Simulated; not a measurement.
Starting geometry of a relaxation of a model of amorphous Ga₂₄O₃₇K₂, as a machine-learned potential (CHGNet) left it. It is a model cell: composition and starting density were chosen by hand, and all elements were melted together.

```yaml
crystal:
  lattice:
    - [9.33032, 0.00000, 0.00000]
    - [0.00000, 9.33032, 0.00000]
    - [0.00000, 0.00000, 9.33032]
  atoms:
    - { symbol: Ga, position: [0.52771, 0.94539, 0.51891] }
    - { symbol: Ga, position: [0.30051, 0.70850, 0.62117] }
    - { symbol: Ga, position: [0.76061, 0.07750, 0.37544] }
    - { symbol: Ga, position: [0.18347, 0.02992, 0.23331] }
    - { symbol: Ga, position: [0.53094, 0.01386, 0.13983] }
    - { symbol: Ga, position: [0.40718, 0.75612, 0.29541] }
    - { symbol: Ga, position: [0.79170, 0.89535, 0.69212] }
    - { symbol: Ga, position: [0.62308, 0.58200, 0.69319] }
    - { symbol: Ga, position: [0.49852, 0.37098, 0.23848] }
    - { symbol: Ga, position: [0.12625, 0.78714, 0.86747] }
    - { symbol: Ga, position: [0.49211, 0.71369, 0.95195] }
    - { symbol: Ga, position: [0.08616, 0.13659, 0.90108] }
    - { symbol: Ga, position: [0.01563, 0.13334, 0.51592] }
    - { symbol: Ga, position: [0.35293, 0.25956, 0.98331] }
    - { symbol: Ga, position: [0.40473, 0.99573, 0.79154] }
    - { symbol: Ga, position: [0.09086, 0.40307, 0.71869] }
    - { symbol: Ga, position: [0.94219, 0.62140, 0.57183] }
    - { symbol: Ga, position: [0.85016, 0.63767, 0.91526] }
    - { symbol: Ga, position: [0.69622, 0.65706, 0.27699] }
    - { symbol: Ga, position: [0.20763, 0.52560, 0.03381] }
    - { symbol: Ga, position: [0.20679, 0.48021, 0.40609] }
    - { symbol: Ga, position: [0.87114, 0.93792, 0.06228] }
    - { symbol: Ga, position: [0.00068, 0.69587, 0.21236] }
    - { symbol: Ga, position: [0.41868, 0.33910, 0.60746] }
    - { symbol: O, position: [0.40379, 0.20453, 0.79006] }
    - { symbol: O, position: [0.29108, 0.69286, 0.95532] }
    - { symbol: O, position: [0.37946, 0.43220, 0.08172] }
    - { symbol: O, position: [0.66559, 0.45897, 0.27840] }
    - { symbol: O, position: [0.19879, 0.97220, 0.85414] }
    - { symbol: O, position: [0.35417, 0.91365, 0.61088] }
    - { symbol: O, position: [0.28517, 0.66897, 0.42350] }
    - { symbol: O, position: [0.89231, 0.21645, 0.38276] }
    - { symbol: O, position: [0.20558, 0.15351, 0.07762] }
    - { symbol: O, position: [0.57408, 0.77946, 0.40925] }
    - { symbol: O, position: [0.72484, 0.98794, 0.19310] }
    - { symbol: O, position: [0.04347, 0.89297, 0.17246] }
    - { symbol: O, position: [0.10510, 0.72644, 0.67275] }
    - { symbol: O, position: [0.65701, 0.59069, 0.89721] }
    - { symbol: O, position: [0.87181, 0.98337, 0.53306] }
    - { symbol: O, position: [0.60085, 0.40109, 0.62877] }
    - { symbol: O, position: [0.15608, 0.36172, 0.91272] }
    - { symbol: O, position: [0.51772, 0.20796, 0.10273] }
    - { symbol: O, position: [0.27551, 0.46970, 0.64902] }
    - { symbol: O, position: [0.04463, 0.20429, 0.70397] }
    - { symbol: O, position: [0.03990, 0.45357, 0.51300] }
    - { symbol: O, position: [0.88660, 0.84368, 0.86534] }
    - { symbol: O, position: [0.90796, 0.11650, 0.98143] }
    - { symbol: O, position: [0.50522, 0.92235, 0.95508] }
    - { symbol: O, position: [0.81565, 0.71904, 0.11486] }
    - { symbol: O, position: [0.56938, 0.10171, 0.40791] }
    - { symbol: O, position: [0.12415, 0.53054, 0.22372] }
    - { symbol: O, position: [0.88791, 0.67478, 0.37693] }
    - { symbol: O, position: [0.03898, 0.64445, 0.99129] }
    - { symbol: O, position: [0.46259, 0.68731, 0.73533] }
    - { symbol: O, position: [0.52189, 0.68529, 0.15259] }
    - { symbol: O, position: [0.76671, 0.70574, 0.63126] }
    - { symbol: O, position: [0.17458, 0.08766, 0.41573] }
    - { symbol: O, position: [0.36977, 0.35930, 0.39889] }
    - { symbol: O, position: [0.91792, 0.50749, 0.76141] }
    - { symbol: O, position: [0.36596, 0.93838, 0.22969] }
    - { symbol: O, position: [0.61652, 0.98713, 0.69776] }
    - { symbol: K, position: [0.71553, 0.24814, 0.82547] }
    - { symbol: K, position: [0.89892, 0.34682, 0.15675] }
```

Method: PBE, scalar-relativistic without spin-orbit coupling (plane waves to 420 eV, PAW). Sampling: the zone centre alone; Fermi-Dirac width 0.02 eV; no spin polarisation. The cell may change its volume and shape.

Neighbours within Ga-Ga 2.68 Å, Ga-O 2.36 Å, Ga-K 3.58 Å, O-O 1.58 Å, O-K 3.23 Å, K-K 4.47 Å count as bonded. Two cations that share two anions don't count as bonded, nor two that share one unless they lie closer than Ga-Ga 2.61 Å, Ga-K 3.48 Å, K-K 4.34 Å.

Task: What does the relaxation do?

Result: The energy falls by 19 meV/atom in 34 steps, and the largest force component goes from 0.35 to 0.024 eV/Å. The run converged. The volume changes by +4.0 %, to 844.5 Å³ (the energy change holds a step of up to some meV/atom where a fresh plane-wave basis is taken at the new cell). Stress components of up to 0.1 GPa stay. Mean coordination at one set of cut-offs (metal atoms count anions alone where O, N, F or Cl are present): Ga 4.58 to 4.46, O 3.24 to 3.16, K 5.00 to 5.00.

Task: Which 12 atoms move most, and how (Å, apart from the cell's own change and a common shift)?

Result: 
```csv
atom,dx,dy,dz
O38,0.58,-0.88,0.25
Ga18,0.21,-0.54,-0.41
K62,0.38,-0.16,-0.56
Ga11,-0.37,0.55,0.01
O56,0.24,-0.31,0.44
Ga15,-0.52,0.25,0.03
O51,0.24,0.52,-0.08
O59,0.21,-0.40,-0.33
O48,-0.38,0.39,0.04
O61,0.48,-0.22,0.09
O46,0.35,0.38,-0.10
Ga8,0.02,-0.22,0.46
```
